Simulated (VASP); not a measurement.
**CsBr: stress against strain**

CsBr (CsCl type, Pm-3m, 42.200 Å³/atom and stress up to 0.06 GPa in the relaxed cell, cube axes along x, y and z) under a strain ε along a cube axis (axis z), the other axes held. PBE in VASP (plane waves, PAW), 480 eV, 8×8×8 Γ-centred mesh, Gaussian smearing 0.05 eV; ions are relaxed, or left where forces stay under 0.02 eV/Å, within the symmetry of each cell. Against the start cell, which lies near the measured one, the relaxed cell differs by 6.9 % in volume; the values below rest on it. Stress is positive for a compressed cell.

Here s stands for strain and y for stress zz.

```
strain (%)  stress zz (GPa)
----------  ---------------
-3.00                     ?
-1.50                  0.48
-1.00                  0.33
-0.50                  0.19
0.00                   0.06
0.50                  -0.08
1.00                  -0.21
1.50                  -0.34
```

The 7 complete rows are fitted with a straight line, y against s. Means: s 0, y 0.061. About the means, the sum of products is -1.9050 and the sum of squares of s is 7.0000; the slope is their ratio. Least squares gives y = 0.061 - 0.2721·s. Residuals (row less fit): 0.011, -0.003, -0.007, -0.001, -0.005, 0.001, 0.007; standard error 0.007 (degrees of freedom: 5). The slope gives the elastic constant C11 = 27.2 ± 0.3 GPa (± standard error of the fit, which holds the terms cut off).

Estimate the missing y (s = -3.00); what did the run itself give?

y = 0.061 - 0.2721 × (-3.0) = 0.877 GPa. The calculation gives 0.93 GPa, 0.053 GPa above the prediction (4.2 % of the range of y in the table). The row lies outside the fitted rows, so this is an extrapolation. From the scatter of the fitted rows alone, a prediction at this place has a standard error of 0.011 GPa, so the miss is 4.8 times that.

A polynomial of degree 2 through the 12 other runs of the series gives 0.92 there, so most of the miss is curvature that the fit leaves out. Rows are the converged runs of the series near zero and its far end, less any whose ions stayed unrelaxed beside relaxed ones; series whose fitted rows scatter by over a few per cent of the range, as at a crossing or softening among them, aren't shown in this form. Most that stay on the fit to the last digits aren't either.
